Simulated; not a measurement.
A structure of antimonene on antimonene (facing atoms over hollows or bridges; antimonene a predicted or substrate-bound sheet, here free) off equilibrium:

```
CELL_PARAMETERS angstrom
      4.06908     0.00000     0.00000
     -2.03454     3.52392     0.00000
      0.00000     0.00000    24.63000
ATOMIC_POSITIONS crystal
  Sb 0.33333 0.66667 0.36541
  Sb 0.66667 0.33333 0.43199
  Sb 0.33333 0.66667 0.56801
  Sb 0.66667 0.33333 0.63459
```

All values below come from PBE+D3(BJ) (plane waves to 420 eV, PAW). No spin–orbit coupling. Its k-point mesh 9×9×1, Fermi–Dirac width 0.01 eV. A dipole correction is on.

**Question.** What forces act on the atoms (eV/Å, in the order given)?

**Answer.** 
| atom | Fx | Fy | Fz |
|---|---|---|---|
| Sb1 | 0.000 | 0.000 | -0.076 |
| Sb2 | 0.000 | 0.000 | 0.205 |
| Sb3 | 0.000 | 0.000 | -0.205 |
| Sb4 | 0.000 | 0.000 | 0.076 |
